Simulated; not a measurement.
Step 5 of a relaxation of a melt-quenched model of amorphous Si33N40. It is a model cell: composition and starting density were chosen by hand, and all elements were melted together.

```yaml
crystal:
  lattice:
    - [9.54517, -0.06076, 0.09481]
    - [-0.06076, 9.53854, 0.13471]
    - [0.09481, 0.13471, 9.23777]
  atoms:
    - { symbol: Si, position: [0.16179, 0.66269, 0.95784] }
    - { symbol: Si, position: [0.14018, 0.23290, 0.98131] }
    - { symbol: Si, position: [0.89737, 0.90758, 0.62527] }
    - { symbol: Si, position: [0.03762, 0.19780, 0.63523] }
    - { symbol: Si, position: [0.24402, 0.51666, 0.49409] }
    - { symbol: Si, position: [0.45127, 0.06613, 0.40125] }
    - { symbol: Si, position: [0.71228, 0.36013, 0.27922] }
    - { symbol: Si, position: [0.87925, 0.46219, 0.52510] }
    - { symbol: Si, position: [0.43148, 0.24057, 0.13430] }
    - { symbol: Si, position: [0.42822, 0.79105, 0.56922] }
    - { symbol: Si, position: [0.09101, 0.45863, 0.75206] }
    - { symbol: Si, position: [0.58957, 0.20909, 0.86311] }
    - { symbol: Si, position: [0.83090, 0.12932, 0.85455] }
    - { symbol: Si, position: [0.37947, 0.43932, 0.87167] }
    - { symbol: Si, position: [0.88342, 0.69117, 0.87031] }
    - { symbol: Si, position: [0.78527, 0.63575, 0.20204] }
    - { symbol: Si, position: [0.52496, 0.33832, 0.56802] }
    - { symbol: Si, position: [0.04015, 0.96946, 0.91774] }
    - { symbol: Si, position: [0.56666, 0.57190, 0.42970] }
    - { symbol: Si, position: [0.63940, 0.88505, 0.80638] }
    - { symbol: Si, position: [0.84432, 0.43367, 0.95805] }
    - { symbol: Si, position: [0.28305, 0.92270, 0.11220] }
    - { symbol: Si, position: [0.75003, 0.15383, 0.47965] }
    - { symbol: Si, position: [0.68763, 0.86081, 0.38896] }
    - { symbol: Si, position: [0.99287, 0.40812, 0.14279] }
    - { symbol: Si, position: [0.91750, 0.11007, 0.20116] }
    - { symbol: Si, position: [0.50188, 0.52947, 0.13227] }
    - { symbol: Si, position: [0.56054, 0.97325, 0.10609] }
    - { symbol: Si, position: [0.97954, 0.89676, 0.31734] }
    - { symbol: Si, position: [0.45134, 0.73957, 0.91997] }
    - { symbol: Si, position: [0.20327, 0.85048, 0.44356] }
    - { symbol: Si, position: [0.26571, 0.49325, 0.17686] }
    - { symbol: Si, position: [0.18442, 0.23737, 0.34777] }
    - { symbol: N, position: [0.42313, 0.47503, 0.50637] }
    - { symbol: N, position: [0.28158, 0.69720, 0.50591] }
    - { symbol: N, position: [0.14661, 0.16058, 0.50377] }
    - { symbol: N, position: [0.86243, 0.47651, 0.27691] }
    - { symbol: N, position: [0.49353, 0.56220, 0.94620] }
    - { symbol: N, position: [0.93823, 0.52733, 0.81951] }
    - { symbol: N, position: [0.75473, 0.29025, 0.88764] }
    - { symbol: N, position: [0.29690, 0.76685, 0.00869] }
    - { symbol: N, position: [0.15461, 0.86937, 0.26087] }
    - { symbol: N, position: [0.78032, 0.19325, 0.29130] }
    - { symbol: N, position: [0.77334, 0.97430, 0.50722] }
    - { symbol: N, position: [0.79690, 0.80568, 0.75436] }
    - { symbol: N, position: [0.08698, 0.47747, 0.57199] }
    - { symbol: N, position: [0.82682, 0.78965, 0.28628] }
    - { symbol: N, position: [0.57241, 0.96878, 0.29570] }
    - { symbol: N, position: [0.18741, 0.04743, 0.98268] }
    - { symbol: N, position: [0.66733, 0.42341, 0.46397] }
    - { symbol: N, position: [0.48065, 0.32310, 0.76078] }
    - { symbol: N, position: [0.34798, 0.16851, 0.28536] }
    - { symbol: N, position: [0.60658, 0.61816, 0.24563] }
    - { symbol: N, position: [0.58628, 0.73847, 0.49016] }
    - { symbol: N, position: [0.56211, 0.17443, 0.50055] }
    - { symbol: N, position: [0.02620, 0.86358, 0.50206] }
    - { symbol: N, position: [0.58593, 0.84114, 0.98699] }
    - { symbol: N, position: [0.79926, 0.61231, 0.01928] }
    - { symbol: N, position: [0.87154, 0.26165, 0.57140] }
    - { symbol: N, position: [0.30787, 0.33456, 0.02721] }
    - { symbol: N, position: [0.96616, 0.04097, 0.74314] }
    - { symbol: N, position: [0.48162, 0.80726, 0.74645] }
    - { symbol: N, position: [0.35356, 0.94377, 0.49830] }
    - { symbol: N, position: [0.10071, 0.27963, 0.79126] }
    - { symbol: N, position: [0.51478, 0.13339, 0.01930] }
    - { symbol: N, position: [0.90304, 0.06153, 0.01293] }
    - { symbol: N, position: [0.67261, 0.06360, 0.78997] }
    - { symbol: N, position: [0.11206, 0.55395, 0.10615] }
    - { symbol: N, position: [0.55805, 0.36267, 0.17964] }
    - { symbol: N, position: [0.06034, 0.23500, 0.20161] }
    - { symbol: N, position: [0.03482, 0.78600, 0.90802] }
    - { symbol: N, position: [0.23445, 0.54332, 0.82725] }
    - { symbol: N, position: [0.21051, 0.42070, 0.33652] }
```

Level of theory: PBE, scalar-relativistic without spin-orbit coupling (plane waves to 420 eV, PAW). Sampling: the zone centre alone; Fermi-Dirac width 0.02 eV; no spin polarisation.

Problem. What forces act on the atoms?

Solution. 
```json
[
 {"atom": "Si1", "Fx": "-0.21", "Fy": "-0.40", "Fz": "0.10"},
 {"atom": "Si2", "Fx": "-0.46", "Fy": "1.21", "Fz": "-0.26"},
 {"atom": "Si3", "Fx": "0.10", "Fy": "0.13", "Fz": "-0.10"},
 {"atom": "Si4", "Fx": "-0.01", "Fy": "0.28", "Fz": "0.05"},
 {"atom": "Si5", "Fx": "-0.05", "Fy": "0.20", "Fz": "-0.56"},
 {"atom": "Si6", "Fx": "-0.12", "Fy": "0.36", "Fz": "0.00"},
 {"atom": "Si7", "Fx": "0.20", "Fy": "-0.05", "Fz": "0.45"},
 {"atom": "Si8", "Fx": "0.01", "Fy": "-0.11", "Fz": "0.31"},
 {"atom": "Si9", "Fx": "0.03", "Fy": "0.53", "Fz": "0.12"},
 {"atom": "Si10", "Fx": "0.02", "Fy": "-0.11", "Fz": "0.15"},
 {"atom": "Si11", "Fx": "-0.05", "Fy": "-0.20", "Fz": "0.26"},
 {"atom": "Si12", "Fx": "0.07", "Fy": "0.35", "Fz": "-0.21"},
 {"atom": "Si13", "Fx": "0.18", "Fy": "0.13", "Fz": "0.06"},
 {"atom": "Si14", "Fx": "0.00", "Fy": "-0.04", "Fz": "0.16"},
 {"atom": "Si15", "Fx": "-0.20", "Fy": "-0.11", "Fz": "0.04"},
 {"atom": "Si16", "Fx": "0.23", "Fy": "-0.20", "Fz": "-0.12"},
 {"atom": "Si17", "Fx": "-0.18", "Fy": "-0.08", "Fz": "0.20"},
 {"atom": "Si18", "Fx": "-0.33", "Fy": "0.04", "Fz": "0.03"},
 {"atom": "Si19", "Fx": "-0.12", "Fy": "0.17", "Fz": "-0.21"},
 {"atom": "Si20", "Fx": "0.09", "Fy": "0.00", "Fz": "-0.22"},
 {"atom": "Si21", "Fx": "0.20", "Fy": "-0.20", "Fz": "0.38"},
 {"atom": "Si22", "Fx": "-0.29", "Fy": "0.27", "Fz": "-0.04"},
 {"atom": "Si23", "Fx": "0.31", "Fy": "0.04", "Fz": "0.00"},
 {"atom": "Si24", "Fx": "0.17", "Fy": "-0.09", "Fz": "0.18"},
 {"atom": "Si25", "Fx": "-0.01", "Fy": "-0.63", "Fz": "-0.96"},
 {"atom": "Si26", "Fx": "0.64", "Fy": "0.34", "Fz": "0.22"},
 {"atom": "Si27", "Fx": "-0.03", "Fy": "-0.08", "Fz": "0.02"},
 {"atom": "Si28", "Fx": "-4.02", "Fy": "-0.47", "Fz": "0.49"},
 {"atom": "Si29", "Fx": "-0.27", "Fy": "0.10", "Fz": "-0.10"},
 {"atom": "Si30", "Fx": "-0.17", "Fy": "-0.30", "Fz": "-0.09"},
 {"atom": "Si31", "Fx": "-0.20", "Fy": "0.07", "Fz": "0.12"},
 {"atom": "Si32", "Fx": "-0.32", "Fy": "-0.05", "Fz": "-0.21"},
 {"atom": "Si33", "Fx": "-0.30", "Fy": "0.21", "Fz": "-0.10"},
 {"atom": "N34", "Fx": "0.10", "Fy": "-0.17", "Fz": "0.42"},
 {"atom": "N35", "Fx": "-0.01", "Fy": "-0.06", "Fz": "-0.05"},
 {"atom": "N36", "Fx": "0.31", "Fy": "-0.28", "Fz": "-0.12"},
 {"atom": "N37", "Fx": "0.06", "Fy": "0.19", "Fz": "-0.28"},
 {"atom": "N38", "Fx": "0.01", "Fy": "0.04", "Fz": "-0.03"},
 {"atom": "N39", "Fx": "0.17", "Fy": "0.13", "Fz": "-0.14"},
 {"atom": "N40", "Fx": "-0.24", "Fy": "-0.03", "Fz": "-0.10"},
 {"atom": "N41", "Fx": "0.10", "Fy": "0.37", "Fz": "0.13"},
 {"atom": "N42", "Fx": "0.70", "Fy": "0.19", "Fz": "-0.22"},
 {"atom": "N43", "Fx": "-0.30", "Fy": "-0.12", "Fz": "0.16"},
 {"atom": "N44", "Fx": "-0.08", "Fy": "-0.04", "Fz": "-0.09"},
 {"atom": "N45", "Fx": "-0.01", "Fy": "-0.12", "Fz": "-0.01"},
 {"atom": "N46", "Fx": "0.07", "Fy": "-0.10", "Fz": "0.14"},
 {"atom": "N47", "Fx": "0.08", "Fy": "0.09", "Fz": "-0.07"},
 {"atom": "N48", "Fx": "0.86", "Fy": "-0.11", "Fz": "-1.19"},
 {"atom": "N49", "Fx": "0.27", "Fy": "-0.41", "Fz": "0.33"},
 {"atom": "N50", "Fx": "0.06", "Fy": "-0.08", "Fz": "0.00"},
 {"atom": "N51", "Fx": "0.03", "Fy": "-0.04", "Fz": "-0.12"},
 {"atom": "N52", "Fx": "0.11", "Fy": "-0.43", "Fz": "-0.19"},
 {"atom": "N53", "Fx": "-0.29", "Fy": "0.11", "Fz": "0.08"},
 {"atom": "N54", "Fx": "-0.05", "Fy": "0.04", "Fz": "0.11"},
 {"atom": "N55", "Fx": "0.02", "Fy": "-0.06", "Fz": "0.20"},
 {"atom": "N56", "Fx": "0.14", "Fy": "-0.09", "Fz": "-0.09"},
 {"atom": "N57", "Fx": "1.10", "Fy": "0.75", "Fz": "0.19"},
 {"atom": "N58", "Fx": "-0.27", "Fy": "0.31", "Fz": "-0.07"},
 {"atom": "N59", "Fx": "-0.07", "Fy": "-0.06", "Fz": "-0.06"},
 {"atom": "N60", "Fx": "0.52", "Fy": "-0.09", "Fz": "0.11"},
 {"atom": "N61", "Fx": "0.06", "Fy": "-0.19", "Fz": "0.06"},
 {"atom": "N62", "Fx": "0.04", "Fy": "0.11", "Fz": "0.06"},
 {"atom": "N63", "Fx": "0.13", "Fy": "0.01", "Fz": "-0.01"},
 {"atom": "N64", "Fx": "0.07", "Fy": "-0.52", "Fz": "-0.42"},
 {"atom": "N65", "Fx": "0.92", "Fy": "-0.67", "Fz": "0.15"},
 {"atom": "N66", "Fx": "-0.33", "Fy": "-0.30", "Fz": "0.03"},
 {"atom": "N67", "Fx": "-0.20", "Fy": "-0.09", "Fz": "0.06"},
 {"atom": "N68", "Fx": "0.34", "Fy": "0.40", "Fz": "0.20"},
 {"atom": "N69", "Fx": "0.18", "Fy": "-0.01", "Fz": "-0.21"},
 {"atom": "N70", "Fx": "-0.15", "Fy": "-0.32", "Fz": "1.00"},
 {"atom": "N71", "Fx": "0.25", "Fy": "0.16", "Fz": "0.03"},
 {"atom": "N72", "Fx": "0.12", "Fy": "0.20", "Fz": "-0.06"},
 {"atom": "N73", "Fx": "0.21", "Fy": "0.00", "Fz": "-0.08"}
]
```
(forces in eV/Å)
